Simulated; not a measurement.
Carrier properties of AlP under load (space group I-4m2)

Here is the system:

```
CELL_PARAMETERS angstrom
      0.00000     2.83777     2.62326
      2.83777     0.00000     2.62326
      2.83777     2.83777     0.00000
ATOMIC_POSITIONS crystal
  Al 0.00000 0.00000 0.00000
  P  0.25000 0.25000 0.25000
```

These are PBE with spin-orbit coupling, rigid bands (plane waves, PAW) values and carry that method's errors. Condition of this run: biaxial stress in (001) of -4.2 GPa (compression positive) (the target of the relaxation). Geometry: cell and atoms relaxed with PBEsol, then loaded as said.

- band gap: 1.20 eV
- electron conductivity mass (300 K, dilute): 0.31 (x), 0.31 (y), 0.98 (z) mₑ
- hole conductivity mass (300 K, dilute): 0.63 (x), 0.63 (y), 0.33 (z) mₑ
- effective density of states N_c (300 K): 7.4e18 cm⁻³
- effective density of states N_v (300 K): 8.0e18 cm⁻³
- density-of-states mass, electrons: 0.44 mₑ
- density-of-states mass, holes: 0.47 mₑ
- Seebeck coefficient, n-type 1e19 cm⁻³, 300 K: -199 μV/K
- Seebeck coefficient, p-type 1e19 cm⁻³, 300 K: 232 μV/K

Rigid bands; masses and Seebeck coefficients take one relaxation time τ for all states and one kind of carrier; polarons and phonon drag are left out. Geometry: cell and atoms relaxed with PBEsol.
